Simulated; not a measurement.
A periodic cell of BP (zinc blende) whose third vector is tilted, so that it holds one planar fault; atoms relaxed along the normal.

```xyz
20
Lattice="4.5484 0.0000 0.0000 0.0000 3.2162 0.0000 0.0000 0.5360 16.0810" Properties=species:S:1:pos:R:3 pbc="T T T"
B      0.0000     0.0000    15.2886
P      1.1371     0.0000     0.8002
B      2.2742     1.6081     0.7924
P      3.4113     1.6081    15.2808
B      0.0000     0.0000     2.4096
P      1.1371     0.0000     4.0178
B      2.2742     1.6081     4.0157
P      3.4113     1.6081     2.4054
B      0.0000     0.0000     5.6268
P      1.1371     0.0000     7.2360
B      2.2742     1.6081     7.2354
P      3.4113     1.6081     5.6257
B      0.0000     0.0000     8.8456
P      1.1371     0.0000    10.4553
B      2.2742     1.6081    10.4542
P      3.4113     1.6081     8.8450
B      0.0000     0.0000    12.0653
P      1.1371     0.0000    13.6756
B      2.2742     1.6081    13.6714
P      3.4113     1.6081    12.0632
```

k-points: Γ-centred 6×8×2 mesh; occupations: Fermi-Dirac, 0.050 eV; spin polarisation not allowed. Spin-orbit coupling is left out.

Q: By how much is the crystal slipped, and what fault energy does the program with PBE give against the unslipped cell?

A: On the {110} plane the upper crystal moved by 2/12 of 1/2<110>, a shift of (0.00, 0.54) Å; the fault energy is 863 mJ/m² at the held height of the stack.
